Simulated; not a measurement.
Levels about the gap of amorphous Si60C24N48 (132 atoms in a cell of 1590 Å³, 2.76 g/cm³; zone centre alone, so wide bands show as single levels with stretches between that a denser mesh fills), at the geometry that PBE relaxed, where it gives 0.0 GPa on a denser mesh. The participation number counts the atoms over which a state spreads; weights are charges in smoothed Voronoi cells. The levels come from a single point, so bond lengths are those of that geometry. Method of the levels: PBE, scalar-relativistic without spin-orbit coupling. Sampling: the zone centre alone; Fermi-Dirac width 0.02 eV; no spin polarisation. At PBE the highest filled and the lowest empty level are both localised (band-tail or defect states). Their spacing is taken at the zone centre alone, so it is a value of this cell and mesh.

Preparation: random packing, a CHGNet melt and quench, and a DFT relaxation. N atoms were pushed apart under 1.9 Å during the dynamics, to hinder bonds among them. The hot cell started wider than the set density and was brought back towards it in steps. It is the lowest in DFT energy of 4 quenches. It is a model cell: composition and starting density were chosen by hand, and all elements were melted together. No dispersion term was used. Its density started from a set value of 2.78 and ended at 2.76 g/cm³. The quench (nominally 810 K/ps over its main leg) was far faster than any real one, so the model tends to hold more defects than a real film. Values belong to this one cell and scatter from quench to quench. Volume and shape were free in the relaxation.

| E - E(highest filled), eV | filling | participation number | largest on | weight Si | weight C | weight N |
|---|---|---|---|---|---|---|
| -1.12 | filled | 41.4 | Si, 4 neighbours | 0.45 | 0.24 | 0.32 |
| -1.07 | filled | 30.0 | C, 3 neighbours | 0.27 | 0.40 | 0.33 |
| -0.92 | filled | 23.6 | Si, 4 neighbours | 0.54 | 0.18 | 0.28 |
| -0.83 | filled | 35.3 | C, 3 neighbours | 0.28 | 0.40 | 0.33 |
| -0.75 | filled | 32.8 | N, 2 neighbours | 0.39 | 0.16 | 0.45 |
| -0.74 | filled | 20.6 | C, 3 neighbours | 0.43 | 0.30 | 0.27 |
| 0.00 | filled | 8.3 | Si, 3 neighbours | 0.62 | 0.14 | 0.24 |
| 0.29 | empty | 9.7 | C, 3 neighbours | 0.36 | 0.40 | 0.24 |
| 0.62 | empty | 20.4 | Si, 3 neighbours | 0.62 | 0.12 | 0.25 |
| 0.77 | empty | 23.1 | C, 3 neighbours | 0.45 | 0.24 | 0.31 |
| 0.81 | empty | 10.6 | C, 3 neighbours | 0.32 | 0.51 | 0.17 |
| 0.93 | empty | 38.1 | Si, 4 neighbours | 0.55 | 0.21 | 0.24 |
| 1.00 | empty | 36.7 | Si, 4 neighbours | 0.59 | 0.17 | 0.24 |
| 1.14 | empty | 45.2 | Si, 4 neighbours | 0.54 | 0.21 | 0.25 |

Most localised among these is the filled level at +0.00 eV, on a Si atom, which has 3 neighbours (N 1.80 Å, C 1.91 Å, Si 2.38 Å).
